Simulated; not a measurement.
A bare Ag wire along [110], 9 atoms a period, relaxed period 2.827 Å, atoms relaxed at each strain.

| strain | energy (meV a period) | axial force (nN) |
|---|---|---|
| -0.015 | +17.7 | -1.43 |
| +0.015 | +17.1 | +1.22 |

Method: PBE (plane waves to 420 eV, PAW). Mesh 1×1×22. No spin polarisation. Isolated but for its images some 11 Å away. An idealised model, cut from the bulk lattice. It keeps the symmetry and period of its start, so it need not be a minimum against all distortions. Values not marked SOC lack spin–orbit coupling. Buckling under compression is shut out by symmetry and the short period. Energies are free energies at a Fermi–Dirac width of 0.05 eV, from the unstrained cell.

Largest distance between nuclei across the axis 8.2 Å.

Task: Work out the axial stiffness dF/dε in two ways, and what it means for a modulus.

Result: From the forces: (+1.22 − (-1.43))/0.030 = 88.3 nN. From the energies: (E₊ + E₋)/(ε² c) = 0.0348 eV/(0.015² × 2.827 Å) = 54.71 eV/Å = 87.7 nN. The two agree to within 2 %. A modulus needs an area, which is a convention at this size: a disc as wide as the nuclei (8.2 Å) gives 167 GPa, one 2.5 Å wider 98 GPa.
